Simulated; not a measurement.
The parent structure is SiC in the zinc blende structure (space group F-43m, No. 216; a = 4.357 Å).

Calculations: Kohn–Sham DFT with the PBEsol functional, run with PAW and 420 eV plane waves, scalar-relativistic without spin-orbit coupling.

Before the change:

- Band gap = 1.24 eV

Modification: an isotropic linear strain of +0.50 %; the atoms relax in the strained cell.

Problem. What does the calculation give for the band gap after the change?

Solution. The band gap grows by 0.013 eV to 1.26 eV.

Stability against distortions was not tested.
